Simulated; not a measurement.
A 97-atom cell of Si interstitial started as a split pair with Si in 4H silicon carbide, charge +2, off equilibrium (a step of a relaxation). Method: PBE, PAW (plane waves to 420 eV). 2×2×2 shifted k-points, spin-polarised from a moment of 2 μB. The relaxation began from the geometry relaxed at the charge before, with small random moves. Other starts of this defect can end lower.

```
97
Lattice="9.282 0.000 0.000 0.000 10.718 0.000 0.000 0.000 10.129" Properties=species:S:1:pos:R:3 pbc="T T T"
Si     0.010     0.002    10.123
Si    -0.040     1.826     2.494
Si    -0.003     3.589     7.599
Si     1.574     0.938     7.567
Si     1.551     2.687     5.061
Si     1.552     2.680    10.115
Si     1.556     4.474     2.517
C     -0.004     0.026     1.930
C     -0.030    -0.013     6.947
C     -0.053     2.025     4.349
C      0.000     3.573     9.489
C      1.540     0.892     9.485
C      1.557     2.684     1.877
C      1.561     2.707     6.938
C      1.575     4.480     4.428
Si     0.023     5.360     5.063
Si     0.007     5.348    10.119
Si     0.026     7.137     2.510
Si    -0.022     8.863     7.565
Si     1.571     6.221     7.609
Si     1.684     7.834     5.077
Si     1.560     8.021    10.119
Si     1.557     9.779     2.499
C      0.014     5.359     1.882
C      0.005     5.355     6.954
C      0.064     7.091     4.377
C      0.010     8.921     9.496
C      1.552     6.240     9.495
C      1.566     8.026     1.884
C      1.632     8.005     6.961
C      1.752     9.649     4.352
Si     3.094    -0.005     5.044
Si     3.103    -0.002    10.117
Si     3.096     1.785     2.520
Si     3.091     3.569     7.596
Si     4.616     0.891     7.613
Si     4.621     2.686     5.065
Si     4.629     2.680    10.124
Si     4.644     4.466     2.524
C      3.109    -0.002     1.886
C      3.094    -0.032     6.929
C      3.057     1.756     4.401
C      3.096     3.566     9.491
C      4.646     0.893     9.506
C      4.637     2.677     1.887
C      4.634     2.668     6.953
C      4.668     4.445     4.429
Si     3.134     5.322     5.058
Si     3.100     5.348    10.116
Si     3.127     7.125     2.512
Si     3.112     8.920     7.609
Si     4.637     6.255     7.600
Si     4.688     8.050     5.066
Si     4.650     8.036    10.124
Si     4.654     9.824     2.524
C      3.108     5.348     1.879
C      3.113     5.338     6.956
C      3.216     7.069     4.403
C      3.101     8.930     9.496
C      4.637     6.256     9.491
C      4.661     8.052     1.894
C      4.644     8.043     6.956
C      4.666     9.830     4.428
Si     6.110     0.050     5.094
Si     6.187     0.003    10.136
Si     6.185     1.803     2.518
Si     6.159     3.591     7.597
Si     7.657     0.923     7.660
Si     7.657     2.907     5.025
Si     7.726     2.701    10.122
Si     7.737     4.499     2.504
C      6.207     0.008     1.910
C      6.143    -0.003     7.021
C      6.174     1.793     4.439
C      6.173     3.577     9.500
C      7.734     0.902     9.507
C      7.727     2.700     1.884
C      7.737     2.753     6.970
C      7.711     4.592     4.405
Si     6.169     5.415     5.064
Si     6.182     5.371    10.126
Si     6.204     7.161     2.525
Si     6.181     8.919     7.621
Si     7.720     6.225     7.615
Si     7.794     8.002     5.087
Si     7.747     8.041    10.128
Si     7.732     9.823     2.512
C      6.187     5.378     1.893
C      6.176     5.366     6.961
C      6.219     7.179     4.431
C      6.198     8.934     9.507
C      7.735     6.247     9.512
C      7.762     8.051     1.911
C      7.729     7.996     7.028
C      7.776     9.854     4.420
Si    -0.763     0.760     5.325
Si     0.228    -1.083     5.349
```

Question: Which atoms (counted from 1) feel the largest forces, and how much energy is released by the end of this relaxation?

Answer: 
| atom | Fx | Fy | Fz | size (eV/Å) |
|---|---|---|---|---|
| Si97 | 1.63 | -0.82 | -1.51 | 2.37 |
| Si19 | 0.76 | -0.68 | 2.01 | 2.25 |
| Si96 | -1.49 | 0.60 | -0.12 | 1.62 |
| C31 | -1.18 | -0.19 | 1.02 | 1.57 |
Relaxation lowers the energy by 0.67 eV.
